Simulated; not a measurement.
**AlNi under a change: biaxial strain −0.38 %, plane normal [110], relaxed out of plane**

Base system: AlNi in the CsCl type structure (space group Pm-3m, No. 221; a = 2.893 Å; not spin-polarised; relaxed with 0.1 eV smearing). Axes: x, y, z lie along the cube axes.

It is then changed as follows: compressive biaxial strain of 0.38 % in the plane normal to [110], as in epitaxy on a mismatched substrate; the out-of-plane cell vector and the atoms relax.

All numbers come from an electronic-structure code, PBE, PAW, cutoff 420 eV, without spin-orbit coupling, earlier PAW set. Settings: 20×20×20 k-points, 0.1 eV Fermi–Dirac smearing.

```csv
quantity,base,changed,shift
volume per atom,12.11 Å³,12.05 Å³,-0.06 Å³
space group,Pm-3m (No. 221),Cmmm (No. 65),–
shortest interatomic distance,2.506 Å,2.496 Å,-0.010 Å
energy relative to the base (free energy F),0 meV/atom,+0.4 meV/atom,+0.4 meV/atom
"pressure (mean of the normal stresses, compression positive)",0.0 GPa,0.8 GPa,+0.8 GPa
band gap,zero,zero,–
out-of-plane strain,–,+0.25 %,–
mean in-plane stress (compression positive),–,+1.2 GPa,–
```

Final structure (turned so that z lies along the plane normal):

```yaml
crystal:
  lattice:
    - [2.88214, 0.00000, 0.00000]
    - [0.00000, 4.07597, 0.00000]
    - [0.00000, 2.03798, 2.05089]
  atoms:
    - { symbol: Al, position: [0.00000, 0.00000, 0.00000] }
    - { symbol: Ni, position: [0.50000, 0.50000, 0.00000] }
```

Stability against distortions was not tested. Seeded moments were not kept for the base. The final runs are not spin-polarised.
